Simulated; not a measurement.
Consider the surface energy of the Al(111) slab, the mean of its two faces. Reaction: 4 Al (fcc) → cell A.

A: a slab of Al (fcc, Fm-3m) cut along (111), 4 atoms, hexagonal cell of 2.86 Å (7.1 Å²), symmetry P-3m1, 7.0 Å thick under 16 Å of vacuum, in-plane vectors held at the crystal's; planes from bottom to top: Al × 4; all atoms within 0.5 Å of the crystal's sites, so no reconstruction; spin state with PBE: run without spin.

Setting: static, neutral cells (PAW) whose structures rest at the PBE level. The program runs with its default PAW set. Other levels take these structures. The lattices are those relaxed with PBE, so at other levels the solids can be strained, which adds to the spread. A dispersion term was computed beside PBE (D3(BJ)) and r2SCAN (D4) only and is taken off, so no value here includes one.

Measured surface energy, not of this face alone: 1.14 J/m² (liquid surface tension extrapolated to 0 K by a phenomenological method; average over faces; as tabulated in Patra and co-workers, 2017, arXiv:1702.08515). It is no value for one ideal face, so it sets the scale and ranks no level.

What do the levels (PBE, LDA, PBEsol, RPBE, r2SCAN) give beside the measured value?


```json
[
 {"Functional": "PBE", "computed (J/m²)": "0.85", "computed less measured": "-0.29"},
 {"Functional": "LDA", "computed (J/m²)": "1.01", "computed less measured": "-0.13"},
 {"Functional": "PBEsol", "computed (J/m²)": "1.00", "computed less measured": "-0.14"},
 {"Functional": "RPBE", "computed (J/m²)": "0.77", "computed less measured": "-0.37"},
 {"Functional": "r2SCAN", "computed (J/m²)": "0.96", "computed less measured": "-0.18"}
]
```

The levels span 0.24 J/m², from RPBE (0.77) to LDA (1.01).
